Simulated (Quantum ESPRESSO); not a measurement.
Input and output of a self-consistent single point for TiGeSb (P4/nmm, 6 atoms in the cell) (Quantum ESPRESSO)

Method: PBEsol, PseudoDojo standard norm-conserving (PBESOL) pseudopotentials (plane waves; Quantum ESPRESSO).

The input file:

```fortran
&CONTROL
  calculation = 'scf'
  prefix = 'TiGeSb'
  outdir = './work'
  pseudo_dir = './'
  tprnfor = .true.
  tstress = .true.
/
&SYSTEM
  ibrav = 0
  nat = 6
  ntyp = 3
  ecutwfc = 85
  occupations = 'smearing'
  smearing = 'gauss'
  degauss = 0.0099958
/
&ELECTRONS
  conv_thr = 1.0d-9
/
ATOMIC_SPECIES
Ti    47.8670  Ti.upf
Ge    72.6300  Ge.upf
Sb   121.7600  Sb.upf
ATOMIC_POSITIONS {crystal}
Ti    0.00000000    0.50000000    0.75285000
Ti    0.50000000    0.00000000    0.24715000
Ge    0.00000000    0.00000000    0.00000000
Ge    0.50000000    0.50000000    0.00000000
Sb    0.00000000    0.50000000    0.38354000
Sb    0.50000000    0.00000000    0.61646000
K_POINTS {automatic}
7 7 3  0 0 0
CELL_PARAMETERS {angstrom}
   3.66286100     0.00000000     0.00000000
   0.00000000     3.66286100     0.00000000
   0.00000000     0.00000000     8.17255900
```

The program printed (abridged):

```
     Message from routine setup:
     using ibrav=0 with symmetry is DISCOURAGED, use correct ibrav instead
     G-vector sticks info
     --------------------
     sticks:   dense  smooth     PW     G-vecs:    dense   smooth      PW
     Sum        1305    1305    365                78427    78427   11669

     bravais-lattice index     =            0
     lattice parameter (alat)  =       6.9218  a.u.
     unit-cell volume          =     739.9384 (a.u.)^3
     number of atoms/cell      =            6
     number of atomic types    =            3
     number of electrons       =        82.00
     number of Kohn-Sham states=           49
     kinetic-energy cutoff     =      85.0000  Ry
     charge density cutoff     =     340.0000  Ry
     scf convergence threshold =      1.0E-09
     mixing beta               =       0.7000
     number of iterations used =            8  plain     mixing
     Exchange-correlation= PBESOL
                           (   1   4  10   8   0   0   0)

     crystal axes: (cart. coord. in units of alat)
               a(1) = (   1.000000   0.000000   0.000000 )
               a(2) = (   0.000000   1.000000   0.000000 )
               a(3) = (   0.000000   0.000000   2.231196 )

     reciprocal axes: (cart. coord. in units 2 pi/alat)
               b(1) = (  1.000000  0.000000  0.000000 )
               b(2) = (  0.000000  1.000000  0.000000 )
               b(3) = (  0.000000  0.000000  0.448190 )

     ./Ti.upf
     Pseudo is Norm-conserving + core correction, Zval = 12.0
     Using radial grid of 1586 points,  6 beta functions with:

     ./Ge.upf
     Pseudo is Norm-conserving + core correction, Zval = 14.0
     Using radial grid of 1560 points,  6 beta functions with:

     ./Sb.upf
     Pseudo is Norm-conserving + core correction, Zval = 15.0
     Using radial grid of 1426 points,  8 beta functions with:

     atomic species   valence    mass     pseudopotential
     Ti               12.00    47.86700     Ti( 1.00)
     Ge               14.00    72.63000     Ge( 1.00)
     Sb               15.00   121.76000     Sb( 1.00)

     16 Sym. Ops., with inversion, found ( 8 have fractional translation)

   Cartesian axes

     site n.     atom                  positions (alat units)
         1        Ti     tau(   1) = (   0.0000000   0.5000000   1.6797555  )
         2        Ti     tau(   2) = (   0.5000000   0.0000000   0.5514400  )
         3        Ge     tau(   3) = (   0.0000000   0.0000000   0.0000000  )
         4        Ge     tau(   4) = (   0.5000000   0.5000000   0.0000000  )
         5        Sb     tau(   5) = (   0.0000000   0.5000000   0.8557527  )
         6        Sb     tau(   6) = (   0.5000000   0.0000000   1.3754428  )

     number of k points=    20  Gaussian smearing, width (Ry)=  0.0100
                       cart. coord. in units 2pi/alat
        k(    1) = (   0.0000000   0.0000000   0.0000000), wk =   0.0136054
        k(    2) = (   0.0000000   0.0000000   0.1493967), wk =   0.0272109
        k(    3) = (   0.0000000   0.1428571   0.0000000), wk =   0.0544218
   [... 17 lines left out ...]

     Dense  grid:    78427 G-vectors     FFT dimensions: (  48,  48,  96)

     Initial potential from superposition of free atoms

     starting charge      81.9945, renormalised to      82.0000

     Self-consistent Calculation

     iteration #  1     ecut=    85.00 Ry     beta= 0.70
     Davidson diagonalization with overlap
     ethr =  1.00E-02,  avg # of iterations =  2.1

     Threshold (ethr) on eigenvalues was too large:
     Diagonalizing with lowered threshold

     Davidson diagonalization with overlap
     ethr =  2.10E-04,  avg # of iterations =  4.7

     total energy              =    -957.20028869 Ry
     estimated scf accuracy    <       0.17478132 Ry

     iteration #  2     ecut=    85.00 Ry     beta= 0.70
     Davidson diagonalization with overlap
     ethr =  2.13E-04,  avg # of iterations =  5.9

     total energy              =    -957.07086846 Ry
     estimated scf accuracy    <       1.46580192 Ry

     iteration #  3     ecut=    85.00 Ry     beta= 0.70
     Davidson diagonalization with overlap
     ethr =  2.13E-04,  avg # of iterations =  5.2

     total energy              =    -957.27745028 Ry
     estimated scf accuracy    <       0.03829063 Ry

   [... 6 blocks of this kind left out ...]

     iteration # 10     ecut=    85.00 Ry     beta= 0.70
     Davidson diagonalization with overlap
     ethr =  5.13E-11,  avg # of iterations =  6.1

     total energy              =    -957.28817596 Ry
     estimated scf accuracy    <       0.00000006 Ry

     iteration # 11     ecut=    85.00 Ry     beta= 0.70
     Davidson diagonalization with overlap
     ethr =  5.13E-11,  avg # of iterations =  3.7

     End of self-consistent calculation

          k = 0.0000 0.0000 0.0000 (  9793 PWs)   bands (ev):

   -42.0968 -42.0966 -18.5055 -18.5019 -18.4850 -18.4850 -18.4842 -18.4842
   -14.2229 -14.2189 -14.2189 -14.2186 -14.2176 -14.1746 -14.1727 -14.1612
   -14.1501 -14.1501 -10.1540 -10.0395  -9.9025  -9.8789  -9.8789  -9.8024
    -9.7741  -9.7741  -9.7196  -9.6919   1.6710   2.9702   5.2043  10.8445
    11.1004  11.1449  11.9819  11.9819  13.0749  13.0749  13.2482  14.6373
    14.9005  14.9005  15.2658  15.6633  15.7071  16.0038  17.2597  17.2597
    17.7537

          k = 0.0000 0.0000 0.1494 (  9785 PWs)   bands (ev):

   -42.0968 -42.0967 -18.5059 -18.5015 -18.4848 -18.4848 -18.4843 -18.4843
   -14.2229 -14.2189 -14.2189 -14.2186 -14.2176 -14.1746 -14.1728 -14.1612
   -14.1501 -14.1501 -10.1540 -10.0395  -9.9025  -9.8789  -9.8789  -9.8024
    -9.7741  -9.7741  -9.7196  -9.6919   1.8763   2.5313   5.7438   9.3061
    11.1584  11.9986  11.9986  12.7777  12.9819  12.9819  13.1575  14.8737
    15.2637  15.2637  15.2824  15.4600  15.6712  15.6990  16.5269  16.5269
    17.7120

   [... 18 blocks of this kind left out ...]

     the Fermi energy is    14.3569 ev

!    total energy              =    -957.28817597 Ry
     estimated scf accuracy    <          1.6E-10 Ry
     smearing contrib. (-TS)   =      -0.00206412 Ry
     internal energy E=F+TS    =    -957.28611186 Ry

     The total energy is F=E-TS. E is the sum of the following terms:
     one-electron contribution =    -317.52552567 Ry
     hartree contribution      =     212.70109361 Ry
     xc contribution           =    -211.34120348 Ry
     ewald contribution        =    -641.12047632 Ry

     convergence has been achieved in  11 iterations

     Forces acting on atoms (cartesian axes, Ry/au):

     atom    1 type  1   force =     0.00000000    0.00000000   -0.00207238
     atom    2 type  1   force =     0.00000000    0.00000000    0.00207238
     atom    3 type  2   force =     0.00000000    0.00000000   -0.00000000
     atom    4 type  2   force =     0.00000000    0.00000000    0.00000000
     atom    5 type  3   force =     0.00000000    0.00000000    0.00058893
     atom    6 type  3   force =     0.00000000    0.00000000   -0.00058893

     Total force =     0.003047     Total SCF correction =     0.000051

          total   stress  (Ry/bohr**3)                   (kbar)     P=        3.79
   0.00005521   0.00000000   0.00000000            8.12        0.00        0.00
   0.00000000   0.00005521   0.00000000            0.00        8.12        0.00
   0.00000000   0.00000000  -0.00003321            0.00        0.00       -4.89

   JOB DONE.
```

The run converged in 11 iterations.

The starting cell comes from a database of computed structures (which also holds hypothetical and non-ambient phases and stackings), without a prior relaxation at this level. Its lattice was rescaled by a random factor within 2.5 % of one. Spin polarisation is off.

Cost on one core of a shared machine: roughly 8 min.
